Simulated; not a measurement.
Base system: TiC in the rock salt structure (space group Fm-3m, No. 225; a = 4.3331 Å; relaxed with 0.1 eV smearing). Axes: x, y, z lie along the cube axes.

Calculations: PBE, spin-orbit coupling left out.

One thing is altered: the cell is stretched by 1.00 % along z with no lateral relaxation; the atoms relax in the strained cell.

**Question.** Predict the stress tensor and what it implies for the stiffness.

**Answer.** Stress of the strained cell less that of the base (GPa, compression positive):
```
   -1.2     0.0     0.0
    0.0    -1.2     0.0
    0.0     0.0    -4.8
```

Then −Δσ_ii/ε with ε = 0.0100 gives relaxed-ion elastic constants: C33 ≈ 481 GPa, C13 ≈ 119 GPa and C23 ≈ 119 GPa.

Whether these cells are dynamically stable was not tested. The final runs are not spin-polarised.
